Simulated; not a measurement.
Start from MgSe in the rock salt structure (space group Fm-3m, No. 225; a = 5.3913 Å). Axes: x, y, z lie along the cube axes.

Computed with LDA (plane waves to 420 eV, PAW, no SOC).

Strains are applied to the cell and any free atomic positions relax.

One change was made to it. Results:

| quantity | base | after |
|---|---|---|
| band gap | 1.72 eV | 1.65 eV |
| electron mass | 0.49 mₑ along k, 0.23 mₑ across (at X) | 0.47 mₑ along k, 0.24 mₑ across (at X) |
| smallest direct gap | 2.60 eV | 2.71 eV |

Task: Which of these changes matches the shifts?
A) uniaxial strain ε_zz = +1.50 %
B) uniaxial strain ε_zz = −2.00 %
C) uniaxial strain ε_zz = +0.50 %
D) uniaxial strain ε_zz = +1.00 %
E) uniaxial strain ε_zz = −0.50 %

Result: B, uniaxial strain ε_zz = −2.00 %. For comparison, the electron mass in the other runs: uniaxial strain ε_zz = +1.50 % gives 0.48 mₑ along k, 0.23 mₑ across (at X); uniaxial strain ε_zz = −0.50 % gives 0.48 mₑ along k, 0.23 mₑ across (at X); uniaxial strain ε_zz = +1.00 % gives 0.48 mₑ along k, 0.23 mₑ across (at X); uniaxial strain ε_zz = +0.50 % gives 0.48 mₑ along k, 0.23 mₑ across (at X).

Masses are band curvatures over ±0.01 Å⁻¹ around the edge. Along k means along the line from Γ to the band edge. Whether these cells are dynamically stable was not tested.

The program is a first-principles code.
